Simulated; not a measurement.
Seebeck coefficient (μV/K, mean over directions) of n-type K$_{2}$S (Fm-3m) against carrier density, PBEsol, rigid bands. Computed gap 2.35 eV; densities at which minority carriers matter at this gap, or further valleys turn the trend, are left out. Conductivity mass 0.36 mₑ (harmonic mean over directions), N_c = 5.7e18 cm⁻³ at 300 K.

```tsv
electron density	300 K	500 K
1e16 cm⁻³	-757	-824
1e17 cm⁻³	-558	-625
1e18 cm⁻³	-361	-428
3e18 cm⁻³	-270	…
1e19 cm⁻³	-175	-235
3e19 cm⁻³	-103	…
1e20 cm⁻³	-51	-82
3e20 cm⁻³	…	-42
1e21 cm⁻³	-12	-20
```

Problem. Complete the blanks.

Solution. 
- 3e18 cm⁻³, 500 K: -334
- 3e19 cm⁻³, 500 K: -153
- 3e20 cm⁻³, 300 K: -26

Rigid bands with a gap fixed in temperature, one relaxation time for all states, no polarons or phonon drag, and whether or not such doping can be reached. Spin-orbit coupling is left out.

Formula and space group known from diffraction (Crystallography Open Database), not checked to be the room-temperature form: K2S (Fm-3m).
